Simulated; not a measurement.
Band offsets of BaHfO3 less BaTiO3 at a (001) junction, both in the cubic perovskite type (BaTiO3 held in this type, which need not be the stable form; untilted and non-polar, as the cell's symmetry holds it, where a distortion can lie lower) on the lattice of KTaO3, plain interfaces, from a 4/4 superlattice relaxed at PBE. Every level ran on that geometry; hybrids on coarser meshes.

Values marked by level come from PBE (plane waves to 420 eV, PAW); r2SCAN (plane waves to 500 eV, PAW); HSE06 (plane waves to 420 eV, PAW). Geometries and values that name no level are of the first. Spin–orbit coupling is left out; the runs are not spin-polarised; PBE gaps are too small against experiment. Its k-point mesh 6×6×1, Fermi–Dirac width 0.01 eV. HSE06 ran on meshes of its own (5×5×5, 4×4×1); its edges and gaps are taken over the mesh and over extra points off it, mostly where PBE has its edges.

| level | valence offset (eV) | conduction offset (eV) | alignment |
|---|---|---|---|
| PBE | -0.20 | +1.56 | type I |
| r2SCAN | -0.22 | +1.74 | type I |
| HSE06 edges, PBE line-up | (withheld) | (withheld) | (withheld) |
| HSE06 | (withheld) | (withheld) | – |

Q: What belongs in the gaps?

A: 
- HSE06 edges, PBE line-up, valence offset (eV): -0.25
- HSE06 edges, PBE line-up, conduction offset (eV): +1.66
- HSE06 edges, PBE line-up, alignment: type I
- HSE06, valence offset (eV): -0.21
- HSE06, conduction offset (eV): +1.70

Against the last row, PBE's valence offset differs by +0.01 eV and its conduction offset by -0.14 eV (PBE less that row).
